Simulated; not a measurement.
How far PBE and r2SCAN part for VO2, tensor shear ε_xy = −0.85 %

Take VO2 in the rutile structure (space group P4_2/mnm, No. 136; a = 4.584 Å, c = 2.839 Å; ferromagnetic) as the base. Axes: x, y, z lie along a, b, c of the conventional cell.

(Cell as relaxed with PBE.)

Levels (PAW): PBE (420 eV, spin-orbit coupling left out); r2SCAN (500 eV, scalar-relativistic without spin-orbit coupling).

Each level relaxes its own structure.

| base | PBE | r2SCAN |
|---|---|---|
| volume per atom | 9.94 Å³ | 9.72 Å³ |
| lattice parameter a | 4.584 Å | 4.540 Å |
| band gap | zero | zero |
| largest site moment | 0.83 μB | 0.89 μB |

Perturbation: a pure shear with ε_xy = ε_yx = -0.0085, atoms relaxed at fixed cell.

| quantity | PBE | r2SCAN |
|---|---|---|
| magnetic state | ferromagnetic | [?] |
| shortest interatomic distance | 1.915 Å | [?] |
| largest site moment | 0.84 μB | [?] |
| energy relative to the base (free energy F) | +2.0 meV/atom | [?] |

Q: What does r2SCAN give?

A: 
- magnetic state, r2SCAN: ferromagnetic
- shortest interatomic distance, r2SCAN: 1.903 Å
- largest site moment, r2SCAN: 0.90 μB
- energy relative to the base (free energy F), r2SCAN: +2.2 meV/atom

PBE's shortest interatomic distance lies 0.012 Å above r2SCAN's (0.6 %); PBE's largest site moment lies 0.06 μB below r2SCAN's; the two agree on the magnetic state. Neither level is exact; r2SCAN is the comparison here, not a measurement.

Other magnetic orders, which the real material may have, were not ruled out. Without a gap, meshes like the base's 10×10×16 leave anisotropic stresses uncertain by several tenths of a GPa, and small strain energies with them. The cells carry an imposed strain or load. Stability against distortions was not tested. No Hubbard U is applied, and correlation can decide whether such a compound is a metal.
